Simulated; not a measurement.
A 107-atom cell of Ti vacancy in anatase TiO2, charge −4, off equilibrium (a step of a relaxation). Computed with PBE, PAW (plane waves to 420 eV). 2×2×2 shifted k-points, no spin polarisation. The relaxation began from host sites, with small random moves.

```
107
Lattice="11.396 0.000 0.000 0.000 11.396 0.000 0.000 0.000 9.701" Properties=species:S:1:pos:R:3 pbc="T T T"
Ti    -0.013     1.816     2.313
Ti     1.806     0.009     7.383
Ti     1.864     1.869     4.849
O      0.013     0.005     2.372
O      0.000    -0.011     7.336
O     -0.005     1.965     0.482
O     -0.003     1.951     4.499
O      1.943    -0.003     5.207
O      1.960     0.006     9.220
O      1.912     1.938     2.850
O      1.930     1.909     6.856
Ti     0.007     3.743     0.086
Ti     0.001     5.715     2.414
Ti     1.872     3.788     7.280
Ti     1.895     5.696     4.867
O      0.003     3.840     2.053
O      0.002     3.790     7.691
O      0.002     5.709     0.459
O      0.000     5.694     4.466
O      1.920     3.810     5.285
O      1.906     3.804     9.286
O      1.920     5.692     2.865
O      1.903     5.698     6.866
Ti    -0.005     7.661     0.071
Ti    -0.015     9.600     2.322
Ti     1.880     7.624     7.276
Ti     1.873     9.525     4.845
O      0.004     7.556     2.072
O     -0.001     7.613     7.701
O     -0.005     9.428     0.492
O     -0.004     9.440     4.479
O      1.914     7.585     5.280
O      1.911     7.596     9.281
O      1.915     9.471     2.849
O      1.930     9.484     6.852
Ti     3.730     0.001    -0.074
Ti     3.775     1.875     2.423
Ti     5.699    -0.001     7.303
Ti     5.691     1.886     4.839
O      3.786     0.001     2.008
O      3.836    -0.010     7.644
O      3.798     1.909     0.420
O      3.812     1.914     4.422
O      5.701    -0.002     5.237
O      5.698     0.002     9.242
O      5.697     1.900     2.836
O      5.693     1.914     6.839
Ti     3.794     3.792     0.001
Ti     3.791     5.694     2.427
Ti     5.697     3.790     7.277
Ti     5.701     5.697     4.854
O      3.816     3.803     2.002
O      3.803     3.808     7.706
O      3.802     5.699     0.428
O      3.808     5.699     4.434
O      5.699     3.805     5.272
O      5.700     3.803     9.279
O      5.699     5.700     2.850
O      5.701     5.695     6.857
Ti     3.784     7.611     0.002
Ti     3.777     9.514     2.427
Ti     5.695     7.605     7.277
Ti     5.702     9.508     4.839
O      3.808     7.595     2.000
O      3.803     7.590     7.700
O      3.803     9.490     0.419
O      3.813     9.469     4.423
O      5.697     7.588     5.274
O      5.698     7.592     9.276
O      5.699     9.505     2.837
O      5.705     9.479     6.841
Ti     7.661     0.013    -0.072
Ti     7.603     1.875     2.430
Ti     9.587    -0.002     7.385
Ti     9.525     1.875     4.855
O      7.607     0.002     2.006
O      7.562     0.005     7.641
O      7.594     1.908     0.418
O      7.586     1.915     4.417
O      9.447    -0.001     5.210
O      9.434    -0.003     9.219
O      9.488     1.931     2.846
O      9.476     1.909     6.857
Ti     7.611     3.796     0.003
Ti     7.602     5.696     2.425
Ti     9.516     3.783     7.283
Ti     9.507     5.698     4.863
O      7.589     3.801     2.001
O      7.595     3.803     7.704
O      7.591     5.699     0.430
O      7.589     5.699     4.435
O      9.469     3.810     5.285
O      9.491     3.807     9.284
O      9.478     5.697     2.867
O      9.500     5.696     6.870
Ti     7.603     7.616    -0.001
Ti     7.606     9.512     2.422
Ti     9.514     7.608     7.277
Ti     9.527     9.530     4.856
O      7.588     7.596     2.002
O      7.597     7.587     7.703
O      7.593     9.488     0.418
O      7.586     9.466     4.419
O      9.478     7.582     5.285
O      9.488     7.591     9.284
O      9.482     9.478     2.841
O      9.467     9.484     6.853
```

Task: Which atoms (counted from 1) feel the largest forces, and how much energy is released by the end of this relaxation?

Result: 
```tsv
atom	Fx	Fy	Fz	size (eV/Å)
O28	0.00	0.27	-0.09	0.28
Ti24	0.02	-0.27	0.00	0.27
Ti12	-0.03	0.20	-0.04	0.21
Ti36	0.21	0.00	0.00	0.21
Ti72	-0.18	-0.04	0.01	0.19
```
Relaxation lowers the energy by 0.034 eV.
